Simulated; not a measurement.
This concerns the energy of the reaction as written. Reaction: cell B → cell A. The sign is products less reactants.

Cell A: a sheet of composition Rh, 1 atom, square cell of 2.43 Å (5.9 Å²), symmetry P4/mmm within 0.02 Å, 0.0 Å thick under 16 Å of vacuum, in-plane vectors relaxed; planes from bottom to top: Rh; a model cell; spin state with PBE: run without spin, k-point mesh 24×24×1.
```xyz
1
Lattice="2.4305 0.0000 0.0000 0.0000 2.4305 0.0000 0.0000 0.0000 16.0000" Properties=species:S:1:pos:R:3 pbc="T T T"
Rh     0.0000     0.0000     8.0000
```

Cell B: a sheet of composition Rh laid out as a (111) plane of Rh (fcc, Fm-3m), 1 atom, hexagonal cell of 2.71 Å (6.4 Å²), symmetry P6/mmm within 0.02 Å, 0.0 Å thick under 16 Å of vacuum, in-plane vectors held at the crystal's; planes from bottom to top: Rh; all atoms within 0.5 Å of the crystal's sites, in a cell too small to show a reconstruction; a model cell; spin state with PBE: run without spin, k-point mesh 20×20×1.
```
Rh
1.0
    2.70970     0.00000     0.00000
   -1.35485     2.34667     0.00000
    0.00000     0.00000    16.00000
Rh
1
Direct
  0.00000   0.00000   0.50000
```

All numbers come from an electronic-structure code, plane waves with PAW, its PAW set soft_1, cutoff 420 eV, 500 eV for r2SCAN. The structures are at rest with PBE, within the held lattices; other levels are single points on them. Neutral cells; Fermi-Dirac smearing of at most 0.10 eV in the solids, energies taken to zero width. The lattices are those relaxed with PBE or held as stated, so at other levels the solids can be strained, which adds to the spread. A dispersion term (D3(BJ), or D4 for r2SCAN) was computed beside these levels and is taken off wherever the name lacks it. Nuclei at rest; no vibrational terms. The cells' k-point meshes differ in density, so the last digit is unsettled. Both sheets were run without spin at both levels, so magnetic states, which may lie lower, weren't tried. Cell B is held at the crystal's spacing while cell A's lattice is relaxed, so the sign doesn't rank the square and hexagonal lattices at their own best spacings.

Problem. What value does PBE give?

Solution. -0.03 eV, for cell B → cell A.

Problem. List the value at the remaining levels and say how far they part.

Solution. 
```tsv
Functional	value (eV)	less PBE
r2SCAN	-0.13	-0.10
```

The two levels part by 0.10 eV, more than the PBE value itself, but both put cell A lower.
